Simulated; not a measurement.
The starting structures come from a database of crystals and need not be the phases stable at ambient conditions.

Here is the system:

```xyz
6
Lattice="4.8731 0.0000 0.0000 0.0000 4.8731 0.0000 0.0000 0.0000 3.3104" Properties=species:S:1:pos:R:3 pbc="T T T"
Mn     2.4365     2.4365     1.6552
Mn     0.0000     0.0000     0.0000
F      3.3876     3.3876     0.0000
F      1.4855     1.4855     0.0000
F      3.9220     0.9511     1.6552
F      0.9511     3.9220     1.6552
```

The cell is taken as given; by PBE it stands under a pressure of 3.7 GPa.

Signs of the converged moments (0: under 0.4 μB), in the order of the atoms: + + 0 0 0 0.

Imposed collinear ferromagnetic reference state. Couplings at constrained moments on a 6×6×8 mesh. Fermi-Dirac width 0.05 eV. Tables hold the largest couplings alone.

J is given for unit vectors with both (i,j) and (j,i) in the sum; positive is ferromagnetic.

Question: State the site moments and the largest exchange couplings according to the program with PBE.

Answer: Moments (μB, in spheres of 0.41 times each site's shortest bond): Mn1 4.18, Mn2 4.18.

```json
[
 {"site": "Mn1", "partner": "Mn1", "distance (Å)": "3.31", "neighbours": "2", "J (meV)": "-0.76"},
 {"site": "Mn2", "partner": "Mn2", "distance (Å)": "3.31", "neighbours": "2", "J (meV)": "-0.76"},
 {"site": "Mn1", "partner": "Mn2", "distance (Å)": "3.82", "neighbours": "8", "J (meV)": "-3.09"},
 {"site": "Mn1", "partner": "Mn1", "distance (Å)": "6.89", "neighbours": "2", "J (meV)": "-0.14"},
 {"site": "Mn2", "partner": "Mn2", "distance (Å)": "6.89", "neighbours": "2", "J (meV)": "-0.14"}
]
```

Question: Is this order stable?

Answer: This order is not the lowest of its own couplings; among the points of the mesh they favour q = (0.000, 0.000, 0.000) (reciprocal vectors of this cell) with the two Mn of the cell antiparallel, an antiferromagnet that repeats with the cell.
